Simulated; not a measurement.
Consider the energy of the reaction as written. Reaction: cell B + 2 H2O (gas) → cell A. The sign is products less reactants.

Cell A: a slab of composition Mo18H6S36O3 built on MoS2 (R3m) (0001), with 27 atoms on that crystal's sites, 63 atoms, hexagonal cell of 9.46 Å (77.5 Å²), symmetry P1 within 0.02 Å, 11.8 Å thick under 15 Å of vacuum, in-plane vectors held at the crystal's; planes from bottom to top: S9 | Mo9 | S9 | H6O3 | S9 | Mo9 | S9, its two faces unlike (dipole correction applied); foreign atoms: H2O with no bond to the solid, its nearest contact H···S 2.47 Å; H2O with no bond to the solid, its nearest contact H···S 2.41 Å; H2O with no bond to the solid, its nearest O···S distance 3.18 Å; the host is a cell whose start was taken from, or built on, an entry of a structure database, and that this text hasn't matched to a measured one; spin state with PBE: run without spin, k-point mesh 3×3×1.
```xyz
63
Lattice="9.4596 0.0000 0.0000 -4.7298 8.1922 0.0000 0.0000 0.0000 27.1717" Properties=species:S:1:pos:R:3 pbc="T T T"
Mo     1.3721     1.1244     9.2386
S     -0.2054     2.0348     7.6733
S     -0.2007     2.0370    10.8086
Mo    -0.1992     3.8552     9.2395
S     -1.7787     4.7673     7.6729
S     -1.7842     4.7599    10.7997
Mo    -1.7828     6.5885     9.2410
S     -3.3570     7.4968     7.6711
S     -3.3592     7.4987    10.8106
Mo     4.5257     1.1296     9.2353
S      2.9474     2.0386     7.6711
S      2.9482     2.0319    10.8055
Mo     2.9492     3.8565     9.2455
S      1.3760     4.7653     7.6730
S      1.3743     4.7650    10.8138
Mo     1.3764     6.5836     9.2409
S     -0.2028     7.4958     7.6740
S     -0.1996     7.5030    10.8003
Mo     7.6781     1.1268     9.2459
S      6.1045     2.0343     7.6687
S      6.0968     2.0402    10.8056
Mo     6.0986     3.8548     9.2338
S      4.5218     4.7673     7.6707
S      4.5294     4.7683    10.8057
Mo     4.5268     6.5877     9.2398
S      2.9497     7.4992     7.6747
S      2.9507     7.4952    10.8096
Mo     8.1030     0.8703    17.8926
S     -4.5112     8.1511    16.3213
S     -4.5112     8.1539    19.4608
Mo     6.5210     3.6052    17.8919
S     -1.3565     2.6987    16.3334
S     -1.3591     2.6938    19.4583
Mo     4.9470     6.3336    17.8934
S     -2.9383     5.4235    16.3220
S     -2.9335     5.4246    19.4584
Mo     1.7947     0.8688    17.8914
S     -1.3578     8.1557    16.3224
S     -1.3594     8.1516    19.4585
Mo     0.2200     3.6075    17.8940
S      1.7922     2.6906    16.3281
S      1.7974     2.6928    19.4570
Mo    -1.3574     6.3330    17.8855
S      0.2223     5.4236    16.3227
S      0.2146     5.4238    19.4631
Mo     4.9450     0.8730    17.8933
S      1.7915     8.1448    16.3335
S      1.7943     8.1544    19.4606
Mo     3.3731     3.6060    17.8873
S      4.9484     2.6919    16.3216
S      4.9458     2.6945    19.4588
Mo     1.7952     6.3281    17.8986
S      3.3712     5.4286    16.3245
S      3.3737     5.4203    19.4634
O     -1.4332     6.3945    13.7010
H     -1.7410     5.6781    13.1171
H     -0.9052     6.9512    13.1004
O     -1.7805     1.1351    13.4301
H      7.3781     0.3666    13.9447
H     -1.5275     1.7815    14.1149
O      3.2227     3.7913    13.5356
H      4.0453     3.2740    13.5194
H      2.5843     3.1959    13.9660
```

Cell B: a slab of composition Mo18H2S36O built on MoS2 (R3m) (0001), with 27 atoms on that crystal's sites, 57 atoms, hexagonal cell of 9.46 Å (77.5 Å²), symmetry P1 within 0.02 Å, 11.0 Å thick under 16 Å of vacuum, in-plane vectors held at the crystal's; planes from bottom to top: S9 | Mo9 | S9 | H2O | S9 | Mo9 | S9, its two faces unlike (dipole correction applied); foreign atoms: H2O with no bond to the solid, its nearest O···S distance 2.89 Å; the host is a cell whose start was taken from, or built on, an entry of a structure database, and that this text hasn't matched to a measured one; spin state with PBE: run without spin, k-point mesh 3×3×1.
```yaml
crystal:
  lattice:
    - [9.45957, 0.00000, 0.00000]
    - [-4.72979, 8.19223, 0.00000]
    - [0.00000, 0.00000, 26.97946]
  atoms:
    - { symbol: Mo, position: [0.21654, 0.09998, 0.35442] }
    - { symbol: S, position: [0.10575, 0.21129, 0.29637] }
    - { symbol: S, position: [0.10563, 0.21092, 0.41278] }
    - { symbol: Mo, position: [0.21672, 0.43325, 0.35464] }
    - { symbol: S, position: [0.10580, 0.54431, 0.29640] }
    - { symbol: S, position: [0.10562, 0.54444, 0.41279] }
    - { symbol: Mo, position: [0.21659, 0.76639, 0.35446] }
    - { symbol: S, position: [0.10534, 0.87751, 0.29646] }
    - { symbol: S, position: [0.10598, 0.87792, 0.41280] }
    - { symbol: Mo, position: [0.55000, 0.09994, 0.35436] }
    - { symbol: S, position: [0.43877, 0.21101, 0.29619] }
    - { symbol: S, position: [0.43867, 0.21179, 0.41200] }
    - { symbol: Mo, position: [0.55002, 0.43351, 0.35427] }
    - { symbol: S, position: [0.43851, 0.54420, 0.29629] }
    - { symbol: S, position: [0.43918, 0.54446, 0.41269] }
    - { symbol: Mo, position: [0.55003, 0.76633, 0.35432] }
    - { symbol: S, position: [0.43878, 0.87756, 0.29623] }
    - { symbol: S, position: [0.43880, 0.87692, 0.41208] }
    - { symbol: Mo, position: [0.88375, 0.09997, 0.35442] }
    - { symbol: S, position: [0.77255, 0.21116, 0.29628] }
    - { symbol: S, position: [0.77307, 0.21140, 0.41210] }
    - { symbol: Mo, position: [0.88374, 0.43354, 0.35443] }
    - { symbol: S, position: [0.77272, 0.54484, 0.29640] }
    - { symbol: S, position: [0.77196, 0.54398, 0.41274] }
    - { symbol: Mo, position: [0.88350, 0.76662, 0.35471] }
    - { symbol: S, position: [0.77266, 0.87761, 0.29642] }
    - { symbol: S, position: [0.77203, 0.87778, 0.41274] }
    - { symbol: Mo, position: [0.89179, 0.10863, 0.64486] }
    - { symbol: S, position: [0.00252, 0.99738, 0.58651] }
    - { symbol: S, position: [0.00200, 0.99687, 0.70293] }
    - { symbol: Mo, position: [0.89170, 0.44202, 0.64483] }
    - { symbol: S, position: [0.00219, 0.33053, 0.58646] }
    - { symbol: S, position: [0.00271, 0.33086, 0.70286] }
    - { symbol: Mo, position: [0.89097, 0.77494, 0.64462] }
    - { symbol: S, position: [0.00252, 0.66408, 0.58650] }
    - { symbol: S, position: [0.00195, 0.66398, 0.70291] }
    - { symbol: Mo, position: [0.22420, 0.10817, 0.64493] }
    - { symbol: S, position: [0.33410, 0.99652, 0.58712] }
    - { symbol: S, position: [0.33525, 0.99710, 0.70316] }
    - { symbol: Mo, position: [0.22441, 0.44168, 0.64456] }
    - { symbol: S, position: [0.33532, 0.33018, 0.58645] }
    - { symbol: S, position: [0.33545, 0.33089, 0.70284] }
    - { symbol: Mo, position: [0.22420, 0.77497, 0.64494] }
    - { symbol: S, position: [0.33539, 0.66413, 0.58646] }
    - { symbol: S, position: [0.33538, 0.66346, 0.70286] }
    - { symbol: Mo, position: [0.55700, 0.10794, 0.64490] }
    - { symbol: S, position: [0.66953, 0.99667, 0.58736] }
    - { symbol: S, position: [0.66885, 0.99699, 0.70289] }
    - { symbol: Mo, position: [0.55748, 0.44204, 0.64473] }
    - { symbol: S, position: [0.66941, 0.33153, 0.58726] }
    - { symbol: S, position: [0.66882, 0.33078, 0.70285] }
    - { symbol: Mo, position: [0.55747, 0.77429, 0.64479] }
    - { symbol: S, position: [0.66874, 0.66386, 0.58642] }
    - { symbol: S, position: [0.66894, 0.66385, 0.70286] }
    - { symbol: O, position: [0.53576, 0.09525, 0.49737] }
    - { symbol: H, position: [0.60352, 0.04861, 0.50640] }
    - { symbol: H, position: [0.60299, 0.21005, 0.50604] }
```

Reference: an isolated H2O molecule (singlet) in a box of 11 × 13 × 13 Å.

Computed with an electronic-structure code (plane waves, PAW), its PAW set soft_1, cutoff 420 eV, 500 eV for r2SCAN. The structures are at rest with PBE+D3(BJ), within the held lattices; other levels are single points on them. HSE06 runs on coarser k-point meshes, mended by the PBE difference between the two meshes. Neutral cells; Fermi-Dirac smearing of at most 0.05 eV in the solids, energies taken to zero width. The lattices are those relaxed with PBE+D3(BJ), so at other levels the solids can be strained, which adds to the spread. Larger cells are relaxed from a start prepared with the learned potential CHGNet, on a coarser mesh till forces fall under 0.03 eV/Å, which some starts already meet. A dispersion term (D3(BJ), or D4 for r2SCAN) was computed beside these levels and is taken off wherever the name lacks it. Space groups of crystals are read within 0.01 Å. No zero-point or thermal terms. Cells are local rest points, mostly with their start's symmetry. The d electrons get no Hubbard U. In both cells the upper MoS2 layer is turned in plane to point opposite to the lower one, unlike the stacking of the R3m crystal. Values are for these cell sizes.

Task: Estimate the value that r2SCAN returns for this input.

Result: -0.45 eV, for cell B + 2 H2O (gas) → cell A.

Task: List the value at the remaining levels and say how far they part.

Result: 
| Level | value (eV) | less r2SCAN |
|---|---|---|
| PBE | -0.33 | 0.12 |
| PBE+D3(BJ) | -0.48 | -0.03 |
| r2SCAN+D4 | -0.48 | -0.03 |
| HSE06 | -0.31 | 0.14 |

The levels shown span 0.17 eV, from PBE+D3(BJ) (-0.48) to HSE06 (-0.31).

The program is a first-principles code.
